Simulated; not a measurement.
Adsorption energy and surface dipole of F on the 1x1 (100) surface of monoclinic ZrO2 (cut with top plane 2 O), one in a 1x1 cell, started at the site 'bridge O-O (span 5.4 Å)', worked from the runs' numbers; total energies count from the potentials' own zero.

Host crystal: monoclinic ZrO2, with a band gap (PBE, scalar-relativistic without spin-orbit coupling).

The numbers are results of RPBE, at the PBE geometry (plane waves to 420 eV, PAW), not measurements.

Model: 25-atom slab, 9.4 Å thick at the start under the adsorbate (thin: gaps and levels are the slab's own), 4x4x1 mesh, Fermi-Dirac 0.01 eV, dipole correction, single point; no symmetry held, on the structure that PBE left; spin-polarised, ending with about 1.0 μB a cell, a value that depends on the mesh; orders that need a larger cell were not tried, no spin-orbit, no U, no dispersion correction. The slab shows no gap over 0.04 eV on its mesh. At the end it is bonded to Zr. In PBE it is, or lies within 0.03 eV of, the lowest of the starts that converged; the order may differ at this level.

| quantity | value |
|---|---|
| slab with the adsorbate | -43479.046 eV |
| clean slab, same cell and mesh | -42669.706 eV |
| reference, ½ F2(g) | -807.793 eV |
| area of the cell | 28.19 Å² |
| change of the step from the bottom to the top vacuum level | 1.519 eV |

Q: What is the adsorption energy against this reference?

A: E(slab + adsorbate) − E(slab) − E(reference) = -1.55 eV, so in this state the adsorbate is more stable than in the reference, at a coverage of 3.55 a nm².

Q: What dipole does adsorption add to the slab along the outward normal (Helmholtz relation, ε₀ = 0.005526 e/(V·Å))?

A: p = −ε₀·A·ΔV = -0.237 e·Å = -1.14 D; its negative end points to the vacuum, which raises the vacuum level.
